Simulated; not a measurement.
# Ir vacancy (V_Ir) in fcc Ir

Level of theory: PBE, PAW (plane waves to 420 eV). Set-up: 32-site cell; 6×6×6 shifted k-points; start: the Ir site; no spin–orbit coupling; finite-size errors of tenths of an eV; the relaxation kept the symmetry of the starting site.

Neighbours after relaxation, in Å: of the emptied site: Ir 2.72, Ir 2.72, Ir 2.72, Ir 2.72, Ir 2.72, Ir 2.72, Ir 2.72, Ir 2.72 (the shell may go on).

Formation energies E_f are those of the neutral cell. Chemical conditions: host crystal and elements as references (Δμ(Ir) = 0.00 eV; only phases computed here count, gases as isolated molecules at 0 K). Reference phases: Ir: fcc Ir.

```json
[
 {"charge": "0", "moment (μB)": "not spin-polarised", "point group": "Oh", "largest move off a lattice site (Å)": "0.01", "E_f, host crystal and elements as references (eV)": "1.58"}
]
```

Point groups are those of the whole cell at tolerances of 0.03 and 0.1 Å ("near" where only the looser one holds); none is given for unsettled states.

All states together cost around 5 core-minutes (rough).
